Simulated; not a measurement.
# GaS, response to strain

The reference is GaS in the beta-GaS type structure (space group P6_3/mmc, No. 194; a = 3.579 Å, c = 15.565 Å; layered, stacked along the Cartesian z axis). Axes: x lies along a and z along c of the hexagonal cell.

Strains are applied to the cell and any free atomic positions relax.

All numbers come from r2SCAN+rVV10, no spin-orbit coupling.

Notes on the quantities. energy relative to the base: free energy F.

```tsv
variant	energy relative to the base	volume per atom	largest internal atomic displacement	gap character
base	0 meV/atom	21.59 Å³	–	indirect, Γ → M
isotropic strain −3.44 %	+36 meV/atom	19.44 Å³	0.106 Å	indirect, Γ → K
isotropic strain +3.50 %	+28 meV/atom	23.93 Å³	0.125 Å	direct at Γ
uniaxial strain ε_zz = −5.90 %	+13 meV/atom	20.31 Å³	0.097 Å	indirect, Γ → M
uniaxial strain ε_zz = −0.98 %	+0.3 meV/atom	21.38 Å³	0.018 Å	indirect, Γ → M
tensor shear ε_xz = +1.33 %	+0.5 meV/atom	21.58 Å³	0.056 Å	indirect, Γ → V₂
tensor shear ε_xz = −1.42 %	+0.5 meV/atom	21.58 Å³	0.060 Å	indirect, Γ → V₂
```

Stability against distortions was not tested. Labels are those of the standard path for the cell's own space group.
